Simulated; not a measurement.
Consider a 120-atom cell of (Ga,Al)2O3 started in the beta-gallia structure, site fractions Ga 0.250, Al 0.750, short-range order -0.08 among the nearest mixed sites of the first mixed sublattice (0 is random, a negative value favours unlike neighbours), space group P1 at the end. Its start:

```
CELL_PARAMETERS angstrom
     -0.00004    -8.92380     0.00000
     11.69865     0.00005    -2.90089
     -0.00043     0.00000    11.44501
ATOMIC_POSITIONS crystal
  Al 0.00056 0.08831 0.39691
  Ga 0.99986 0.09100 0.89886
  Al 0.32937 0.09014 0.39591
  Al 0.33095 0.08988 0.89718
  Al 0.16436 0.59015 0.39749
  Ga 0.16430 0.59307 0.89951
  Al 0.67012 0.08782 0.39619
  Al 0.66925 0.09115 0.89724
  Ga 0.49855 0.59020 0.39910
  Al 0.50121 0.59395 0.89940
  Al 0.83694 0.59254 0.39801
  Al 0.83411 0.59336 0.89913
  Al 0.99908 0.90844 0.10101
  Al 0.99971 0.91039 0.60184
  Ga 0.32921 0.90827 0.10160
  Al 0.32980 0.90952 0.60322
  Al 0.16632 0.41011 0.10391
  Al 0.16596 0.41162 0.60181
  Al 0.67162 0.90843 0.10212
  Al 0.67058 0.90868 0.60297
  Al 0.49816 0.41318 0.10549
  Al 0.49861 0.41397 0.60323
  Ga 0.83543 0.41035 0.10304
  Al 0.83543 0.41248 0.60429
  Al 0.99974 0.65967 0.16113
  Al 0.00029 0.65752 0.65664
  Al 0.33295 0.65793 0.15919
  Al 0.33097 0.65819 0.65808
  Al 0.16415 0.15919 0.16149
  Al 0.16367 0.15679 0.65686
  Al 0.66720 0.65966 0.15764
  Al 0.66860 0.65733 0.65886
  Ga 0.50029 0.15829 0.15292
  Ga 0.50057 0.15533 0.65184
  Al 0.83578 0.15700 0.16092
  Al 0.83612 0.15704 0.65672
  Al 0.00144 0.34289 0.34315
  Al 0.00048 0.34204 0.83721
  Al 0.32992 0.34172 0.34196
  Ga 0.33066 0.34183 0.84500
  Al 0.16449 0.84176 0.34247
  Al 0.16341 0.84101 0.83781
  Ga 0.66899 0.34199 0.34816
  Ga 0.66823 0.34366 0.84298
  Ga 0.49915 0.84409 0.34669
  Ga 0.50151 0.84286 0.84323
  Al 0.83580 0.84212 0.34066
  Al 0.83579 0.84054 0.84010
  O  0.99971 0.16218 0.05997
  O  0.00023 0.15586 0.55223
  O  0.32415 0.15954 0.05238
  O  0.32509 0.15868 0.55141
  O  0.16577 0.66451 0.06055
  O  0.16561 0.65841 0.55286
  O  0.67617 0.16141 0.05256
  O  0.67487 0.15890 0.55054
  O  0.49912 0.66259 0.05495
  O  0.49992 0.66314 0.55968
  O  0.83523 0.65949 0.05544
  O  0.83451 0.65852 0.55454
  O  0.99941 0.84107 0.44577
  O  0.00046 0.83993 0.94453
  O  0.32573 0.83916 0.44866
  O  0.32612 0.83316 0.94123
  O  0.16561 0.34224 0.44630
  O  0.15801 0.34109 0.94811
  O  0.67447 0.83946 0.44716
  O  0.67450 0.83695 0.94711
  O  0.49256 0.34043 0.44872
  O  0.50053 0.33627 0.95185
  O  0.84230 0.33996 0.45054
  O  0.84073 0.33550 0.94256
  O  0.00159 0.17362 0.28614
  O  0.00091 0.17415 0.77827
  O  0.32538 0.17479 0.28528
  O  0.32483 0.16978 0.78218
  O  0.16505 0.67423 0.28579
  O  0.16375 0.67507 0.77803
  O  0.67367 0.16998 0.28326
  O  0.67397 0.16940 0.78085
  O  0.49997 0.67188 0.27735
  O  0.50108 0.67014 0.78061
  O  0.83493 0.67442 0.28374
  O  0.83529 0.67354 0.78302
  O  0.99967 0.82665 0.21654
  O  0.99898 0.82650 0.71505
  O  0.32628 0.82407 0.21996
  O  0.32654 0.82466 0.71328
  O  0.16540 0.32700 0.21736
  O  0.16059 0.32655 0.71305
  O  0.67469 0.82552 0.21446
  O  0.67412 0.82423 0.71446
  O  0.49285 0.33010 0.21796
  O  0.50066 0.32846 0.71377
  O  0.84059 0.32379 0.21982
  O  0.83932 0.32559 0.71254
  O  0.00658 0.50006 0.13103
  O  0.00091 0.49713 0.62904
  O  0.33135 0.49610 0.12705
  O  0.33157 0.49675 0.62813
  O  0.15894 0.99831 0.12958
  O  0.16506 0.99488 0.62830
  O  0.66216 0.49865 0.12856
  O  0.66753 0.49524 0.62681
  O  0.50567 0.99163 0.12661
  O  0.50051 0.98754 0.62561
  O  0.83521 0.99489 0.12788
  O  0.83445 0.99499 0.62799
  O  0.99954 0.50491 0.37162
  O  0.99344 0.50299 0.87073
  O  0.32624 0.50231 0.37031
  O  0.33863 0.50753 0.87243
  O  0.16594 0.00303 0.37044
  O  0.17101 0.00048 0.87035
  O  0.67400 0.50679 0.37193
  O  0.66749 0.51099 0.87370
  O  0.49909 0.01062 0.37350
  O  0.50040 0.01046 0.87457
  O  0.83510 0.00305 0.37004
  O  0.82861 0.00067 0.87025
```

The mixing enthalpy is taken against the end members in the beta-gallia type (which need not be the stable form of Al2O3), relaxed in the same cell and mesh.

Calculation: PBE (plane waves to 420 eV, PAW). No spin–orbit coupling; PBE gaps are too small against experiment. Its k-point mesh 3×2×2, Fermi–Dirac width 0.01 eV.

```tsv
end member	weight	volume per atom (Å³)
Ga2O3	0.250	10.96
Al2O3	0.750	9.65
```

Problem. Predict the alloy's volume, bond lengths, mixing enthalpy and gap.

Solution. volume per atom: 9.98 Å³
Al–O bonds (within 1.22 times the sum of covalent radii): 1.879 Å on average, from 1.765 to 2.065 (178)
Ga–O bonds (within 1.22 times the sum of covalent radii): 1.968 Å on average, from 1.841 to 2.144 (62)
mixing enthalpy per site of the mixed sublattice: 14 meV
departure of the mean lattice parameter from Vegard's line: under 0.15 %, inside the noise of the relaxations
PBE gap over the mesh and listed points off it: 3.59 eV
